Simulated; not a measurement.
KNbO$_{3}$ under load (space group P4/mmm: the nonpolar perovskite with Nb held at the centre, not the ferroelectric phase found at room temperature), PBEsol with spin-orbit coupling, rigid bands. Condition of this run: uniaxial stress zz = -2 GPa (compression positive) (the target of the relaxation). Band gap 1.48 eV, N_c = 2.59e19 cm⁻³ and N_v = 3.82e20 cm⁻³ at 300 K, conductivity masses along y (a = (3.98, 0.00, 0.00) Å; b = (0.00, 3.98, 0.00) Å; c = (0.00, 0.00, 4.01) Å) of 0.465 mₑ (electrons) and 2.15 mₑ (holes). Take k_BT = 0.02585 eV.

Problem. A film of it is 8 nm thick, with its normal along the direction named. Estimate the confinement energies in an infinite well.

Solution. ħ²π²/(2m t²) = 0.376 eV·nm²/(m/mₑ × t²) gives 12.6 meV for electrons and 2.73 meV for holes, so the gap would widen to about 1.50 eV. Finite barriers and nonparabolic bands lower this, and with several valleys or bands the heaviest mass along the normal sets the lowest level, not this average.

Problem. What thermal injection velocity √(2k_BT/πm) limits a ballistic channel along the direction named?

Solution. 7.89e6 cm/s for electrons and 3.67e6 cm/s for holes, a ratio of √(m_h/m_e) = 2.15, for dilute carriers.

Problem. Find the intrinsic carrier density and the intrinsic Fermi level.

Solution. n_i = √(N_c N_v) exp(−E_g/2k_BT) = 9.95e19 × exp(−28.62) = 3.7e7 cm⁻³. The level lies (k_BT/2) ln(N_v/N_c) = 35 meV from mid-gap (positive towards the conduction band). Each 0.1 eV added to the gap lowers n_i by a factor of 6.9.

Rigid bands with the computed gap, which PBEsol makes much too small, so the real intrinsic density is far lower; masses take one relaxation time for all states.
